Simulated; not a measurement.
The work function (top / bottom face where they differ) in a series of structures.

Cell A: a slab of Pt (fcc, Fm-3m) cut along (111), 16 atoms, oblique cell of 5.62 × 2.81 Å (13.7 Å²), symmetry P2/m within 0.02 Å, 17.7 Å thick under 14 Å of vacuum, in-plane vectors held at the crystal's; planes from bottom to top: F | Pt2 × 7 | F; added, foreign or displaced atoms, above the top plane and below the bottom plane: two times F bound to 1 Pt at 1.94 Å; spin state with PBE: run without spin, k-point mesh 10×19×1.
```
CELL_PARAMETERS angstrom
      5.61701     0.00000     0.00000
      1.40425     2.43224     0.00000
      0.00000     0.00000    31.71977
ATOMIC_POSITIONS crystal
  Pt 0.99916 0.00104 0.28484
  Pt 0.16497 0.33515 0.35605
  Pt 0.83151 0.66859 0.42794
  Pt 0.00000 0.00000 0.50000
  Pt 0.16849 0.33141 0.57206
  Pt 0.83503 0.66485 0.64395
  Pt 0.00084 0.99896 0.71516
  Pt 0.50002 0.00019 0.28262
  Pt 0.66201 0.33814 0.35531
  Pt 0.33235 0.66774 0.42743
  Pt 0.50000 0.00000 0.50000
  Pt 0.66765 0.33226 0.57257
  Pt 0.33799 0.66186 0.64469
  Pt 0.49998 0.99981 0.71738
  F  0.50798 0.99187 0.77840
  F  0.49202 0.00813 0.22160
```

Cell B: a slab of Pt (fcc, Fm-3m) cut along (111), 9 atoms, hexagonal cell of 2.81 Å (6.8 Å²), symmetry P-3m1 within 0.02 Å, 16.8 Å thick under 15 Å of vacuum, in-plane vectors held at the crystal's; planes from bottom to top: F | Pt × 7 | F; added, foreign or displaced atoms, above the top plane and below the bottom plane: two times F bound to 3 Pt at 2.31 Å; spin state with PBE: run without spin, k-point mesh 19×19×1.
```xyz
9
Lattice="2.8085 0.0000 0.0000 1.4043 2.4322 0.0000 0.0000 0.0000 31.7198" Properties=species:S:1:pos:R:3 pbc="T T T"
Pt     0.0000     0.0000     9.1108
Pt     1.4043     0.8107    11.2930
Pt     2.8085     1.6215    13.5597
Pt     0.0000     0.0000    15.8599
Pt     1.4043     0.8107    18.1600
Pt     2.8085     1.6215    20.4268
Pt     0.0000     0.0000    22.6090
F      1.4043     0.8107    24.2571
F      2.8085     1.6215     7.4627
```

Plane-wave PAW calculations with the program, its PAW set soft_1, cutoff 420 eV, 500 eV for r2SCAN. The structures are at rest with PBE, within the held lattices; other levels are single points on them. Neutral cells; Fermi-Dirac smearing of at most 0.10 eV in the solids, energies taken to zero width. The lattices are those relaxed with PBE, so at other levels the solids can be strained, which adds to the spread. Cells are local rest points, mostly with their start's symmetry. Spin-orbit coupling is left out. No correction for cell size. A dispersion term ran beside these levels; it doesn't touch the electrons. Vacuum level less Fermi level; the slabs are metallic.

Question: Predict the work function (top / bottom face where they differ) (eV) of each cell with r2SCAN.

Answer: 
```csv
system,r2SCAN
A,8.32
B,8.95
```

With r2SCAN the top face's value of B exceeds that of A by 0.63 eV.

Question: And at the other levels?

Answer: 
```csv
cell,PBE
A,8.03
B,8.53
```

With PBE the top face's value of B exceeds that of A by 0.5 eV.
